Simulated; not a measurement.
**ZrN: alloy series**

The parent structure is ZrN in the rock salt structure (space group Fm-3m, No. 225; a = 4.553 Å).

The other end (x = 1) is YN in the rock salt structure (space group Fm-3m, No. 225): 14.32 Å³/atom, gap 0.07 eV.

Y replaces a fraction x of Zr; each row is one arrangement (x, atoms in the cell, starting space group or random), fully relaxed.

Level of theory: PBEsol/PAW, without spin-orbit coupling, earlier PAW set.

Notes on the quantities. mixing energy: to 0.01 eV only: unlike meshes or grids.

```csv
variant,shortest interatomic distance,mixing energy,density
base,2.276 Å,–,7.41 g/cm³
"x(Y) = 0.25, 8 atoms, C2/m",2.250 Å,-0.01 eV/atom,7.07 g/cm³
"x(Y) = 0.25, 8 atoms, I4/mmm",2.271 Å,+0.01 eV/atom,7.06 g/cm³
"x(Y) = 0.5, 8 atoms, C2/m",2.264 Å,-0.01 eV/atom,6.72 g/cm³
"x(Y) = 0.75, 8 atoms, Pm-3m",2.383 Å,+0.01 eV/atom,6.35 g/cm³
```

These are small ordered cells, not random alloys; other orderings at the same x differ. No phonon test of stability was made. All final runs are without spin polarisation. An odd electron count without spin: YZr3N4, ZrN and Y3ZrN4. A zero or small gap of YN can be the functional's error rather than a property of the material.
